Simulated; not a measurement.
Consider this model of molten Ta28B8N14. The frame is taken from the liquid, at a set temperature of 3300 K (mean kinetic temperature of the stretch 3496 K), run with the CHGNet potential and a short-range wall. N atoms were pushed apart under 1.9 Å during the dynamics, to hinder bonds among them. The volume is set by the preparation, not predicted. It is a model cell: composition and starting density were chosen by hand, and all elements were melted together. Formal charges leave 122 electrons over. Levels lie close to the Fermi energy in this frame, and no moments were tried. The stretch lasted under a few ps.

```yaml
crystal:
  lattice:
    - [8.77052, 0.00000, 0.00000]
    - [0.00000, 8.77052, 0.00000]
    - [0.00000, 0.00000, 8.77052]
  atoms:
    - { symbol: Ta, position: [0.90255, 0.05741, 0.03151] }
    - { symbol: Ta, position: [0.52554, 0.46237, 0.48018] }
    - { symbol: Ta, position: [0.89094, 0.34786, 0.86476] }
    - { symbol: Ta, position: [0.29054, 0.36841, 0.31865] }
    - { symbol: Ta, position: [0.99675, 0.15193, 0.35137] }
    - { symbol: Ta, position: [0.30515, 0.69916, 0.82390] }
    - { symbol: Ta, position: [0.61333, 0.84309, 0.73655] }
    - { symbol: Ta, position: [0.15265, 0.76473, 0.10254] }
    - { symbol: Ta, position: [0.78884, 0.72296, 0.98258] }
    - { symbol: Ta, position: [0.76279, 0.69904, 0.38631] }
    - { symbol: Ta, position: [0.18522, 0.35502, 0.70920] }
    - { symbol: Ta, position: [0.62942, 0.01183, 0.50772] }
    - { symbol: Ta, position: [0.29299, 0.10180, 0.09721] }
    - { symbol: Ta, position: [0.98527, 0.63558, 0.69750] }
    - { symbol: Ta, position: [0.44405, 0.67953, 0.24482] }
    - { symbol: Ta, position: [0.15495, 0.60688, 0.38642] }
    - { symbol: Ta, position: [0.67453, 0.57317, 0.72658] }
    - { symbol: Ta, position: [0.48563, 0.39319, 0.96760] }
    - { symbol: Ta, position: [0.32678, 0.98404, 0.34773] }
    - { symbol: Ta, position: [0.54379, 0.92700, 0.08923] }
    - { symbol: Ta, position: [0.90003, 0.40312, 0.49895] }
    - { symbol: Ta, position: [0.62100, 0.20181, 0.20475] }
    - { symbol: Ta, position: [0.17278, 0.43924, 0.03863] }
    - { symbol: Ta, position: [0.06275, 0.89207, 0.50013] }
    - { symbol: Ta, position: [0.84161, 0.45079, 0.18471] }
    - { symbol: Ta, position: [0.84430, 0.05202, 0.70523] }
    - { symbol: Ta, position: [0.22662, 0.02907, 0.78661] }
    - { symbol: Ta, position: [0.52695, 0.18058, 0.71387] }
    - { symbol: B, position: [0.40778, 0.95483, 0.62141] }
    - { symbol: B, position: [0.39906, 0.92729, 0.87881] }
    - { symbol: B, position: [0.07655, 0.95398, 0.21634] }
    - { symbol: B, position: [0.32387, 0.11836, 0.57266] }
    - { symbol: B, position: [0.05924, 0.21314, 0.98539] }
    - { symbol: B, position: [0.50120, 0.71921, 0.54423] }
    - { symbol: B, position: [0.69066, 0.23627, 0.53021] }
    - { symbol: B, position: [0.99527, 0.85293, 0.86672] }
    - { symbol: N, position: [0.77127, 0.28905, 0.03135] }
    - { symbol: N, position: [0.37756, 0.52074, 0.71145] }
    - { symbol: N, position: [0.69734, 0.70738, 0.16559] }
    - { symbol: N, position: [0.79652, 0.86092, 0.55383] }
    - { symbol: N, position: [0.04471, 0.14202, 0.59491] }
    - { symbol: N, position: [0.36262, 0.60238, 0.04157] }
    - { symbol: N, position: [0.39200, 0.29180, 0.15246] }
    - { symbol: N, position: [0.10787, 0.37684, 0.40332] }
    - { symbol: N, position: [0.34118, 0.72868, 0.46246] }
    - { symbol: N, position: [0.99617, 0.60957, 0.14477] }
    - { symbol: N, position: [0.52321, 0.21323, 0.43523] }
    - { symbol: N, position: [0.20110, 0.23008, 0.90946] }
    - { symbol: N, position: [0.08948, 0.53716, 0.85834] }
    - { symbol: N, position: [0.81066, 0.23958, 0.34925] }
```

Method: PBE, scalar-relativistic without spin-orbit coupling (plane waves to 420 eV, PAW). Sampling: one k-point at (1/4, 1/4, 1/4); Fermi-Dirac width 0.1 eV; no spin polarisation. One k-point is coarse where levels lie close to the Fermi energy, as here: forces can move by some tenths of an eV/Å on a denser mesh.

**Question.** What static pressure (without the ions' kinetic part) does the frame have on this sampling and cutoff?

**Answer.** 129.7 kbar

**Question.** Give the forces on the atoms.

**Answer.** 
```csv
atom,Fx,Fy,Fz
Ta1,-2.53,-3.39,0.53
Ta2,0.56,-0.95,1.70
Ta3,-1.79,2.70,-1.77
Ta4,5.10,-3.18,3.47
Ta5,7.23,-1.27,-0.62
Ta6,0.41,-1.37,-0.52
Ta7,0.34,1.14,4.21
Ta8,-0.09,0.75,-1.89
Ta9,3.33,0.00,-4.69
Ta10,-0.39,0.07,1.91
Ta11,2.11,0.51,-2.59
Ta12,-2.09,-4.04,-7.78
Ta13,-2.16,-0.56,-3.74
Ta14,-2.12,3.67,-1.11
Ta15,1.17,-0.75,0.56
Ta16,-1.38,3.16,1.06
Ta17,-1.00,-4.41,-0.37
Ta18,1.76,2.36,-0.89
Ta19,0.07,-2.91,2.25
Ta20,2.30,-1.05,-0.39
Ta21,-1.29,1.36,2.81
Ta22,-0.69,0.59,-0.18
Ta23,0.02,0.35,1.78
Ta24,-1.12,0.23,1.91
Ta25,-0.36,0.50,0.53
Ta26,4.13,0.82,0.89
Ta27,-7.97,0.70,-1.23
Ta28,-0.93,1.30,2.94
B29,-0.73,-0.32,-0.29
B30,3.61,0.27,2.20
B31,-0.08,1.89,1.72
B32,-0.70,0.54,-0.79
B33,1.87,0.62,-0.07
B34,-1.85,0.93,-1.58
B35,0.84,3.85,-0.88
B36,0.84,0.83,-0.20
N37,-3.19,-2.53,1.94
N38,1.57,-2.25,-0.73
N39,-2.87,-0.63,4.67
N40,3.00,-0.43,0.18
N41,-0.56,-0.33,0.16
N42,-0.70,0.08,-1.76
N43,3.50,-0.24,-5.10
N44,-6.56,-0.85,3.20
N45,1.05,-0.46,-0.18
N46,0.87,-0.16,0.01
N47,1.20,2.14,0.89
N48,1.33,0.67,-0.84
N49,0.44,-1.91,-0.30
N50,-5.49,1.92,-1.02
```
(forces in eV/Å)
